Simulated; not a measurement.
A 96-atom cell of Ta on the Si site in 4H silicon carbide, charge +1, off equilibrium (a step of a relaxation). These are PBE, PAW (plane waves to 420 eV) values and carry that method's errors. 2×2×2 shifted k-points, no spin polarisation. The relaxation began from host sites, with small random moves. Other starts of this defect can end lower.

```
96
Lattice="9.282 0.000 0.000 0.000 10.718 0.000 0.000 0.000 10.129" Properties=species:S:1:pos:R:3 pbc="T T T"
Si    -0.002    -0.058     5.048
Si    -0.048     0.003    10.163
Ta     0.001     1.846     2.536
Si     0.002     3.574     7.605
Si     1.555     0.891     7.591
Si     1.505     2.653     5.030
Si     1.507     2.655    10.165
Si     1.556     4.407     2.521
C     -0.039     0.003     1.851
C     -0.006     0.000     6.968
C     -0.040     1.779     4.481
C      0.005     3.513     9.499
C      1.552     0.935     9.543
C      1.545     2.621     1.883
C      1.547     2.679     6.971
C      1.529     4.415     4.462
Si     0.003     5.363     5.071
Si    -0.007     5.363    10.123
Si    -0.006     7.139     2.531
Si     0.000     8.937     7.604
Si     1.555     6.256     7.598
Si     1.546     8.031     5.067
Si     1.540     8.039    10.122
Si     1.500     9.859     2.517
C     -0.050     5.328     1.908
C      0.002     5.366     6.967
C     -0.005     7.152     4.439
C     -0.006     8.933     9.494
C      1.547     6.244     9.504
C      1.542     8.046     1.898
C      1.555     8.036     6.958
C      1.495     9.819     4.407
Si     3.088     0.003     5.057
Si     3.096     0.009    10.126
Si     3.067     1.824     2.569
Si     3.094     3.582     7.595
Si     4.647     0.887     7.599
Si     4.646     2.680     5.056
Si     4.636     2.687    10.127
Si     4.643     4.474     2.529
C      3.081    -0.017     1.841
C      3.101     0.002     6.956
C      3.115     1.740     4.404
C      3.101     3.569     9.504
C      4.632     0.894     9.502
C      4.645     2.687     1.893
C      4.649     2.684     6.963
C      4.645     4.458     4.436
Si     3.099     5.353     5.059
Si     3.102     5.357    10.130
Si     3.093     7.142     2.539
Si     3.099     8.930     7.589
Si     4.644     6.261     7.596
Si     4.641     8.034     5.071
Si     4.645     8.031    10.130
Si     4.636     9.829     2.525
C      3.101     5.364     1.900
C      3.103     5.360     6.965
C      3.099     7.152     4.432
C      3.092     8.934     9.492
C      4.633     6.255     9.500
C      4.646     8.044     1.892
C      4.643     8.040     6.971
C      4.635     9.819     4.438
Si     6.186    -0.003     5.055
Si     6.185    -0.006    10.122
Si     6.136     1.815     2.530
Si     6.182     3.579     7.596
Si     7.731     0.900     7.592
Si     7.782     2.652     5.088
Si     7.760     2.631    10.153
Si     7.721     4.475     2.474
C      6.218    -0.048     1.919
C      6.190     0.000     6.953
C      6.148     1.831     4.439
C      6.181     3.570     9.496
C      7.678     0.877     9.512
C      7.763     2.650     1.942
C      7.739     2.672     6.959
C      7.708     4.416     4.418
Si     6.179     5.358     5.061
Si     6.179     5.357    10.129
Si     6.179     7.145     2.531
Si     6.187     8.928     7.604
Si     7.735     6.247     7.589
Si     7.729     8.035     5.057
Si     7.729     8.041    10.122
Si     7.693     9.832     2.574
C      6.183     5.365     1.901
C      6.190     5.367     6.958
C      6.187     7.137     4.435
C      6.188     8.923     9.504
C      7.744     6.253     9.499
C      7.732     8.043     1.890
C      7.738     8.034     6.955
C      7.755     9.840     4.491
```

Question: Which atoms (counted from 1) feel the largest forces, and how much energy is released by the end of this relaxation?

Answer: 
| atom | Fx | Fy | Fz | size (eV/Å) |
|---|---|---|---|---|
| C78 | -5.99 | 3.23 | -2.85 | 7.38 |
| C14 | 4.68 | 3.58 | -1.33 | 6.04 |
| Ta3 | 0.16 | -4.20 | 2.53 | 4.91 |
| Si70 | -2.46 | 1.10 | 0.13 | 2.70 |
| Si35 | 1.59 | -1.76 | -1.19 | 2.65 |
Relaxation lowers the energy by 2.87 eV.
